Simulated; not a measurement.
**Generalised stacking-fault line: SnO2 (rutile), {110} plane, cut in the gap of 0.77 Å between O and O layers, slip along <001>**

Method: PBE (plane waves to 420 eV, PAW).

One fault in a tilted periodic cell of 12 layers (13.654 Å high, held); atoms relax along the normal alone, which with the held height raises the peaks somewhat. Slip vector 3.238 Å long. k-points: Γ-centred 8×4×2 mesh; occupations: Fermi-Dirac, 0.050 eV; spin polarisation not allowed. Spin-orbit coupling is left out.

```
fraction of slip | γ (mJ/m²)
    0.000 |  0
    0.083 | ## 120
    0.167 | ####### 463
    0.250 | ############## 972
    0.333 | ###################### 1514
    0.417 | ############################ 1901
    0.500 | ############################## 2034
    0.583 | ############################ 1901
    0.667 | ###################### 1515
    0.750 | ############## 973
    0.833 | ####### 464
    0.917 | ## 120
```

```
Quantity                                                                                             Value
--------------------------------------------------------------------------  ------------------------------
highest fault energy on the line                                            2030 mJ/m² at 0.50 of the slip
inner minima (faults that can rest on this line)                               none on the points computed
steepest rise (ideal shear stress of rigid slip, from neighbouring points)                          20 GPa
pressure of the held cell at the peak                                                             2.15 GPa
```
